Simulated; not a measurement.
Density of states of Sb2S3 (Pnma, 20 atoms in the cell).

```yaml
crystal:
  lattice:
    - [12.01370, 0.00000, 0.00000]
    - [0.00000, 3.91432, 0.00000]
    - [0.00000, 0.00000, 11.57288]
  atoms:
    - { symbol: Sb, position: [0.85735, 0.75000, 0.46558] }
    - { symbol: Sb, position: [0.14265, 0.25000, 0.53442] }
    - { symbol: Sb, position: [0.64265, 0.25000, 0.96558] }
    - { symbol: Sb, position: [0.35735, 0.75000, 0.03442] }
    - { symbol: Sb, position: [0.96694, 0.25000, 0.17308] }
    - { symbol: Sb, position: [0.03306, 0.75000, 0.82692] }
    - { symbol: Sb, position: [0.53306, 0.75000, 0.67308] }
    - { symbol: Sb, position: [0.46694, 0.25000, 0.32692] }
    - { symbol: S, position: [0.87593, 0.75000, 0.06147] }
    - { symbol: S, position: [0.12407, 0.25000, 0.93853] }
    - { symbol: S, position: [0.62407, 0.25000, 0.56147] }
    - { symbol: S, position: [0.37593, 0.75000, 0.43853] }
    - { symbol: S, position: [0.04854, 0.75000, 0.37923] }
    - { symbol: S, position: [0.95146, 0.25000, 0.62077] }
    - { symbol: S, position: [0.45146, 0.25000, 0.87923] }
    - { symbol: S, position: [0.54854, 0.75000, 0.12077] }
    - { symbol: S, position: [0.30025, 0.25000, 0.18855] }
    - { symbol: S, position: [0.69975, 0.75000, 0.81145] }
    - { symbol: S, position: [0.19975, 0.75000, 0.68855] }
    - { symbol: S, position: [0.80025, 0.25000, 0.31145] }
```

Level of theory: PBE, PAW files (plane waves).

SCF settings: basis.ecutwfc = 30.9 Ry; kpoints.mp_grid.grid = 1 3 1; hamiltonian.xc = pbe; hamiltonian.pseudopotentials = {kind: paw} (the program's default PAW files); scf.occupations.method = fermi_dirac; scf.occupations.width = 0.0037 Ry. Keys of the DOS step: output.dos.nscf_kmesh.grid = 2 5 2; output.dos.method = {smearing: {sigma: 0.3}} eV.

The starting cell comes from a database of computed structures (which also holds hypothetical and non-ambient phases and stackings), without a prior relaxation at this level. Its lattice was rescaled by a random factor within 2.5 % of one. Spin-orbit coupling is off. A gap is left out here, as mesh or smearing make it unsure.

Total DOS (both spins), as means of the tabulated values in each energy bin; the zero is the program's Fermi level, which lies inside the band gap, and the curve is cut to this window. The small values next to zero are tails of the 0.3 eV broadening, not states in the gap:

```
E (eV)  states/eV/cell
------  --------------
-7.80             3.06
-7.40             2.88
-7.00             1.12
-6.60             0.15
-6.20             0.01
-5.80             0.80
-5.40             5.09
-5.00             7.39
-4.60             14.3
-4.20             13.8
-3.80             14.7
-3.40             17.0
-3.00             17.9
-2.60             14.3
-2.20             14.2
-1.80             18.4
-1.40             20.1
-1.00             16.8
-0.60             4.94
-0.20             0.21
0.20              0.12
0.60              1.24
1.00              4.58
```

Keys are those of the program.
